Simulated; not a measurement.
## Response to strain in Pd

Start from Pd in the fcc (Cu type) structure (space group Fm-3m, No. 225; a = 3.945 Å; relaxed with 0.1 eV smearing). Axes: x, y, z lie along the cube axes.

Strains are applied to the cell and any free atomic positions relax; under biaxial strain the out-of-plane vector relaxes too.

Level of theory: PBE/PAW, scalar-relativistic without spin-orbit coupling, earlier PAW set.

Candidates:
(a) isotropic strain −2.55 %
(b) isotropic strain −5.70 %
(c) isotropic strain +2.93 %
(d) biaxial strain −0.52 %, plane normal [001], relaxed out of plane
(e) uniaxial strain ε_xx = −3.00 %

Notes on the quantities. energy relative to the base: free energy F.

Task: Order them by energy relative to the base, highest first.

Result: (b) isotropic strain −5.70 % (+0.305 eV/atom), (c) isotropic strain +2.93 % (+54 meV/atom), (a) isotropic strain −2.55 % (+53 meV/atom), (e) uniaxial strain ε_xx = −3.00 % (+9.3 meV/atom), (d) biaxial strain −0.52 %, plane normal [001], relaxed out of plane (+0.4 meV/atom)

Whether these cells are dynamically stable was not tested. The final runs are not spin-polarised. Pd lies near a magnetic instability that expansion can trigger; it was not tested.
